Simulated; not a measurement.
Arrangements of In(P,As,Sb) (zinc blende start, 32 atoms, P 0.312, As 0.312, Sb 0.375; order 0 is random, negative favours unlike neighbours; against end members of that type):

A. P1 cell, first-shell order -0.04
B. I222 cell, first-shell order -0.25
C. P1 cell, first-shell order -0.02
D. P1 cell, first-shell order -0.08

The numbers are results of PBE (plane waves to 420 eV, PAW), not measurements. Scalar-relativistic, without spin–orbit coupling; with elements this heavy it can move edges by tenths of an eV.

Order them by mixing enthalpy, lowest first.

C (48 meV/site), A (50 meV/site), D (55 meV/site), B (67 meV/site)
